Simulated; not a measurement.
Start of a relaxation of fcc Ni, ferromagnetic (0 0 1) on diamond (0 0 1) (film strained to the substrate, faces as cut; started ferromagnetic), prepared with a machine-learned potential:

```yaml
crystal:
  lattice:
    - [2.52547, 0.00000, 0.00821]
    - [0.00000, 2.52547, 0.04219]
    - [1.13873, -0.60270, 24.80455]
  atoms:
    - { symbol: C, position: [0.00054, 0.10993, 0.06020] }
    - { symbol: C, position: [0.51713, 0.11079, 0.02654] }
    - { symbol: C, position: [0.46472, 0.61490, 0.13253] }
    - { symbol: C, position: [0.98204, 0.61205, 0.09688] }
    - { symbol: C, position: [0.92957, 0.12056, 0.20464] }
    - { symbol: C, position: [0.44702, 0.11759, 0.16867] }
    - { symbol: C, position: [0.39499, 0.62842, 0.27651] }
    - { symbol: C, position: [0.91225, 0.62385, 0.24056] }
    - { symbol: C, position: [0.86072, 0.13695, 0.34844] }
    - { symbol: C, position: [0.37788, 0.13212, 0.31249] }
    - { symbol: C, position: [0.32659, 0.64498, 0.42031] }
    - { symbol: C, position: [0.84370, 0.64064, 0.38438] }
    - { symbol: C, position: [0.79259, 0.15234, 0.49207] }
    - { symbol: C, position: [0.30959, 0.14851, 0.45643] }
    - { symbol: C, position: [0.25906, 0.65870, 0.56244] }
    - { symbol: C, position: [0.77522, 0.65558, 0.52877] }
    - { symbol: Ni, position: [0.69775, 0.65829, 0.69014], spin: 0.7 }
    - { symbol: Ni, position: [0.23264, 0.16070, 0.61878], spin: 0.7 }
    - { symbol: Ni, position: [0.62641, 0.63790, 0.82877], spin: 0.7 }
    - { symbol: Ni, position: [0.16252, 0.14878, 0.76009], spin: 0.7 }
    - { symbol: Ni, position: [0.54923, 0.61143, 0.97021], spin: 0.7 }
    - { symbol: Ni, position: [0.08847, 0.12439, 0.89869], spin: 0.7 }
```

Calculation: PBE (plane waves to 420 eV, PAW). Spin–orbit coupling is left out. Its k-point mesh 12×12×1, Fermi–Dirac width 0.05 eV.

Held fixed: cell quantities a, b, gamma; free forces relaxed under 0.04 eV/Å.

What does it relax into, and how much energy is released?

The energy falls by 0.077 eV, and the end has space group Cmcm. The spins listed below are still the starting values: the computed Ni moments are about 0.19 μB next to the diamond, 0.53 μB one layer further in and 0.70 μB in the middle of the film.

```yaml
crystal:
  lattice:
    - [2.52546, -0.00004, 0.01035]
    - [-0.00003, 2.52529, 0.05152]
    - [1.15920, -0.51416, 24.98567]
  atoms:
    - { symbol: C, position: [0.00504, 0.13366, 0.06148] }
    - { symbol: C, position: [0.52196, 0.13362, 0.02763] }
    - { symbol: C, position: [0.46900, 0.63376, 0.13362] }
    - { symbol: C, position: [0.98673, 0.63371, 0.09814] }
    - { symbol: C, position: [0.93327, 0.13388, 0.20514] }
    - { symbol: C, position: [0.45111, 0.13382, 0.16944] }
    - { symbol: C, position: [0.39757, 0.63401, 0.27661] }
    - { symbol: C, position: [0.91541, 0.63394, 0.24088] }
    - { symbol: C, position: [0.86187, 0.13415, 0.34808] }
    - { symbol: C, position: [0.37972, 0.13408, 0.31235] }
    - { symbol: C, position: [0.32618, 0.63428, 0.41952] }
    - { symbol: C, position: [0.84402, 0.63421, 0.38382] }
    - { symbol: C, position: [0.79057, 0.13440, 0.49082] }
    - { symbol: C, position: [0.30829, 0.13434, 0.45534] }
    - { symbol: C, position: [0.25535, 0.63450, 0.56133] }
    - { symbol: C, position: [0.77226, 0.63446, 0.52748] }
    - { symbol: Ni, position: [0.69025, 0.63433, 0.69149], spin: 0.7 }
    - { symbol: Ni, position: [0.22627, 0.13456, 0.61946], spin: 0.7 }
    - { symbol: Ni, position: [0.62148, 0.63403, 0.82895], spin: 0.7 }
    - { symbol: Ni, position: [0.15598, 0.13420, 0.76000], spin: 0.7 }
    - { symbol: Ni, position: [0.55111, 0.63357, 0.96949], spin: 0.7 }
    - { symbol: Ni, position: [0.08718, 0.13388, 0.89746], spin: 0.7 }
```
